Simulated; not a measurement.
Start of a relaxation of Ga(P,As) alloy cell Ga8As3P5 (zinc blende start), prepared with a machine-learned potential:

```
CELL_PARAMETERS angstrom
     -5.59494     5.59494     5.59459
      5.59506    -5.59506     5.59484
      5.59435     5.59447    -5.59471
ATOMIC_POSITIONS crystal
  Ga 0.00046 0.25037 0.74838
  Ga 0.01122 0.49817 0.50000
  Ga 0.99938 0.74911 0.25925
  Ga 0.24013 0.98986 0.74075
  Ga 0.98855 0.99817 0.98809
  Ga 0.23793 0.23842 0.50000
  Ga 0.24050 0.50163 0.24004
  Ga 0.50046 0.76159 0.75996
  Ga 0.25973 0.75014 0.99988
  Ga 0.49931 0.00969 0.50000
  Ga 0.49958 0.23876 0.24865
  Ga 0.75093 0.49011 0.75135
  Ga 0.50046 0.51008 0.01191
  Ga 0.75944 0.76061 0.50000
  Ga 0.75208 0.00199 0.25162
  Ga 0.75985 0.25026 0.00012
  P  0.24722 0.49932 0.99706
  P  0.24889 0.74971 0.74938
  P  0.24890 0.99801 0.50000
  As 0.49994 0.24821 0.99758
  As 0.24697 0.24913 0.24889
  As 0.49808 0.50024 0.75111
  As 0.49993 0.75294 0.50000
  P  0.75015 0.00225 0.00294
  P  0.50210 0.99704 0.24997
  P  0.75212 0.24707 0.75003
  As 0.75357 0.50044 0.50000
  As 0.00236 0.75063 0.00242
  P  0.75198 0.75429 0.25118
  P  0.00080 0.00311 0.74882
  P  0.99748 0.24830 0.50000
  P  0.99952 0.50033 0.25062
```

All values below come from PBE (plane waves to 420 eV, PAW). Scalar-relativistic, without spin–orbit coupling. Its k-point mesh 3×3×3, Fermi–Dirac width 0.01 eV.

Held fixed: nothing of the cell; free forces relaxed under 0.03 eV/Å.

Q: What does it relax into, and how much energy is released?

A: The energy falls by 0.112 eV, and the end has space group Cm, which the start had and the run cannot lower.

```
CELL_PARAMETERS angstrom
     -5.59268     5.59268     5.59181
      5.59316    -5.59316     5.59277
      5.59120     5.59168    -5.59229
ATOMIC_POSITIONS crystal
  Ga 0.00038 0.25044 0.74860
  Ga 0.00809 0.49837 0.50000
  Ga 0.99942 0.74934 0.25544
  Ga 0.24397 0.99390 0.74456
  Ga 0.99182 0.99786 0.99134
  Ga 0.24134 0.24208 0.50000
  Ga 0.24433 0.50160 0.24387
  Ga 0.50046 0.75773 0.75613
  Ga 0.25600 0.75045 0.00005
  Ga 0.49935 0.00613 0.50000
  Ga 0.49966 0.24216 0.24861
  Ga 0.75106 0.49355 0.75139
  Ga 0.50049 0.50653 0.00866
  Ga 0.75554 0.75694 0.50000
  Ga 0.75178 0.00184 0.25140
  Ga 0.75596 0.25040 0.99995
  P  0.24816 0.50019 0.99808
  P  0.24992 0.74998 0.74996
  P  0.24794 0.99783 0.50000
  As 0.50000 0.24842 0.99804
  As 0.24646 0.24835 0.24833
  As 0.49813 0.50002 0.75167
  As 0.49992 0.75324 0.50000
  P  0.75008 0.00211 0.00192
  P  0.50193 0.99789 0.25013
  P  0.75180 0.24776 0.74987
  As 0.75375 0.50017 0.50000
  As 0.00196 0.75038 0.00196
  P  0.75197 0.75395 0.25188
  P  0.00009 0.00207 0.74812
  P  0.99829 0.24831 0.50000
  P  0.99996 0.50001 0.25004
```
